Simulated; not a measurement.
Input:

```
CELL_PARAMETERS angstrom
      0.00000     3.33364     3.40217
      3.33364     0.00000     3.40217
      3.33364     3.33364     0.00000
ATOMIC_POSITIONS crystal
  Mg 0.25000 0.25000 0.25000
  Mg 0.75000 0.75000 0.75000
  Sn 0.00000 0.00000 0.00000
```

All values below come from PBEsol, rigid bands (plane waves, PAW, scalar-relativistic). Condition of this run: biaxial stress xx = yy = 1 GPa (compression positive) (the target of the relaxation). Cell: cell and atoms relaxed with PBEsol, then loaded as said.

Q: Is this a good metal at this level?

A: No. No gap shows, but r2SCAN opens one on the same cell, so the missing gap may be the functional's error (that test had no spin-orbit coupling). N(E_F) = 0.22 states/eV a cell at 300 K and the Drude plasma energy along the best axis is 0.98 eV, several times under that of a simple or noble metal.

Spin-orbit coupling is left out; it can open or close a small gap.
